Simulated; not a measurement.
**Point defect Ru on the Zr site in monoclinic ZrO2**

Method: PBE, PAW (plane waves to 420 eV). The supercell holds 96 host sites (2×2×2 repeats of a cell of 12 atoms), with a 2×2×2 shifted k-point sampling for the final energies. Site at the start: the Zr site. Energies of charged states are corrected for periodic images (point charge plus alignment at distant sites). Dielectric constants: PBE linear response of the host. A cell of this size leaves errors of a few tenths of an eV.  Spin–orbit coupling is left out. Each state is the lowest found from its start.

Charges with a result: 0, −1. Others weren't obtained, and one of them could lie lower, also by skipping a charge.

| charge | moment (μB) | point group | largest move off a lattice site (Å) | image correction with alignment (eV) | above the lowest spin state (eV) |
|---|---|---|---|---|---|
| 0 | 2.0 | C1 | 0.26 | 0.00 | 0.00 |
| 0 | not spin-polarised | C1 | 0.14 | 0.00 | 0.26 |
| −1 | 1.0 | C1 | 0.23 | 0.10 | 0.00 |
| −1 | 1.0 | C1 | 0.23 | 0.10 | 0.00 |

Point groups are those of the whole cell at tolerances of 0.03 and 0.1 Å ("near" where only the looser one holds); none is given for unsettled states.

Starting moments that weren't kept: charge 0 began with 4 μB and ended with 2.0; charge −1 began with 5 μB and ended with 1.0.

No usable result was obtained for charge +1.

Transition levels above the valence-band maximum: ε(0/−1) = 1.95 eV. With a charge missing or unsettled, these needn't be thermodynamic levels.

Flagged in the runs: a host whose relaxation on this sampling wasn't shown to rest, a strain field that reaches the edge of the cell.

All states together cost around 12 core-hours (rough).
